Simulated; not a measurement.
```
CELL_PARAMETERS angstrom
     10.50638     0.00027    -0.88719
      0.00009     4.92620    -0.00243
      0.48032    -0.00275     5.76521
ATOMIC_POSITIONS crystal
  Sn 0.12688 0.49089 0.67036
  Zr 0.62134 0.50879 0.68679
  Zr 0.37570 0.50407 0.31389
  Sn 0.87666 0.49911 0.32851
  Sn 0.37329 0.99885 0.82868
  Zr 0.87417 0.00359 0.81379
  Sn 0.12319 0.99117 0.17033
  Zr 0.62880 0.00932 0.18680
  O  0.04045 0.22150 0.89525
  O  0.53536 0.23040 0.89278
  O  0.46543 0.77416 0.10015
  O  0.95860 0.77427 0.10827
  O  0.46221 0.74011 0.59998
  O  0.96151 0.71209 0.61226
  O  0.03677 0.25828 0.39883
  O  0.53809 0.28629 0.39304
  O  0.21332 0.75793 0.89924
  O  0.71185 0.78624 0.89318
  O  0.28850 0.21220 0.11219
  O  0.78774 0.24058 0.09940
  O  0.29135 0.27402 0.60816
  O  0.78459 0.27384 0.59957
  O  0.20953 0.72177 0.39561
  O  0.71466 0.73053 0.39295
```

Methods: PBE (plane waves to 420 eV, PAW); HSE06 (plane waves to 420 eV, PAW). Geometries and values that name no level are of the first. Spin–orbit coupling is left out. Its k-point mesh 2×4×4, Fermi–Dirac width 0.01 eV. HSE06 ran on meshes of its own (2×3×3); its edges and gaps are taken over the mesh and over extra points off it, mostly where PBE has its edges.

**Question.** Give the composition and order of this alloy cell, and its volume, bond lengths and gap.

**Answer.** A 24-atom cell of (Zr,Sn)O2 started in the monoclinic (baddeleyite) structure, site fractions Zr 0.500, Sn 0.500, short-range order 0.00 among the nearest mixed sites of the first mixed sublattice (0 is random, a negative value favours unlike neighbours), space group P1 at the end, its cell sheared by up to 10° against the end member's.
```
Quantity                                                                                                                                                                                                                            Result
--------------------------------------------------------  --------------------------------------------------------------------------------------------------------------------------------------------------------------------------------
volume per atom                                                                                                                                                                                                                   12.52 Å³
O–Sn bonds (within 1.22 times the sum of covalent radii)                                                                                                                                      2.100 Å on average, from 2.052 to 2.164 (24)
O–Zr bonds (within 1.22 times the sum of covalent radii)                                                                                                                                      2.125 Å on average, from 2.032 to 2.249 (24)
check of the structure type                               not passed: over a tenth of the atoms count other neighbours than the ideal type within 1.2 times their shortest bond (scaled by covalent radii), so no mixing enthalpy is given
PBE gap over the mesh and listed points off it                                                                                                                                                                                     2.66 eV
HSE06 gap (2×3×3 mesh)                                                                                                                                                                                                             4.28 eV
```
